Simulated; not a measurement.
Band offsets of InP less GaP at a (001) junction, both in the zinc blende type on the lattice of InP strained by +3 %, plain interfaces, from a 6/6 superlattice relaxed at PBE. Every level ran on that geometry; hybrids on coarser meshes.

Values marked by level come from PBE (plane waves to 420 eV, PAW); r2SCAN (plane waves to 500 eV, PAW); HSE06 (plane waves to 420 eV, PAW); HSE06 with spin-orbit coupling (plane waves to 420 eV, PAW). Geometries and values that name no level are of the first. Values not marked SOC have no spin–orbit coupling; PBE gaps are too small against experiment. Its k-point mesh 6×6×1, Fermi–Dirac width 0.01 eV. HSE06 ran on meshes of its own (5×5×4, 4×4×1, 4×4×4, 4×4×3); its edges and gaps are taken over the mesh and over extra points off it, mostly where PBE has its edges.

| level | valence offset (eV) | conduction offset (eV) | alignment |
|---|---|---|---|
| r2SCAN | -0.26 | +0.07 | type I |
| HSE06 | (withheld) | (withheld) | – |
| HSE06+SOC | (withheld) | (withheld) | – |

Q: Complete the blanks.

A: 
- HSE06, valence offset (eV): -0.25
- HSE06, conduction offset (eV): -0.04
- HSE06+SOC, valence offset (eV): -0.25
- HSE06+SOC, conduction offset (eV): -0.03

Q: Why is there no PBE row?

A: PBE closes the gap, or all but closes it, in a layer or in the superlattice, so band counts don't tell its edges and its line-up can't be trusted.
